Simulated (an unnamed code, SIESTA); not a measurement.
# SnP3 (R-3m, 8 atoms in the cell) computed with different codes at matched settings

Self-consistent single point.

```xyz
8
Lattice="3.7796 2.1822 3.6996 -3.7796 2.1822 3.6996 0.0000 -4.3644 3.6996" Properties=species:S:1:pos:R:3 pbc="T T T"
Sn     0.0000     0.0000     8.2792
Sn     0.0000     0.0000     2.8197
P      0.0000    -2.3564     4.2272
P      0.0000     2.3564     6.8717
P      2.0407     1.1782     4.2272
P     -2.0407    -1.1782     6.8717
P     -2.0407     1.1782     4.2272
P      2.0407    -1.1782     6.8717
```

Shared settings, as the unnamed code writes them: kpoints.mp_grid.grid = 4 4 4; magnetization.spin_orbit = true; scf.occupations.method = gaussian; scf.occupations.width = 0.1 eV. Potentials and cutoffs stand in the table.

| code | model | pressure (GPa) | largest force (eV/Å) | cutoff |
|---|---|---|---|---|
| SIESTA | GGA PBEsol with spin-orbit coupling, numerical atomic orbitals DZP, PseudoDojo PBEsol fully relativistic norm-conserving potentials (rewritten from UPF to PSML) | – | 0.140 | grid 300 Ry |
| unnamed code | PBEsol with spin-orbit coupling, PAW files made with PBE | -5.70 | 0.287 | default |

Size of the force on each atom (eV/Å): Sizes of forces hide their directions.

```csv
code,Sn1,Sn2,P3,P4,P5,P6,P7,P8
SIESTA,0.032,0.032,0.140,0.140,0.140,0.140,0.140,0.140
unnamed code,0.022,0.022,0.287,0.287,0.287,0.287,0.287,0.287
```

A dash marks a value that a program does not give, or that is left out as unsure.

No clean gap comes from SIESTA and the unnamed code: levels at the Fermi energy touch, overlap or are partly filled at this smearing.

The spread over the programs that give each value: largest force within 0.147 eV/Å.

SIESTA uses small atom-centred bases, whose incompleteness enters pressures, forces and empty levels differently from a plane-wave cutoff.

The starting cell comes from a database of computed structures (which also holds hypothetical and non-ambient phases and stackings), without a prior relaxation at this level. Its lattice was rescaled by a random factor within 2.5 % of one.

Keys are those of the unnamed code.
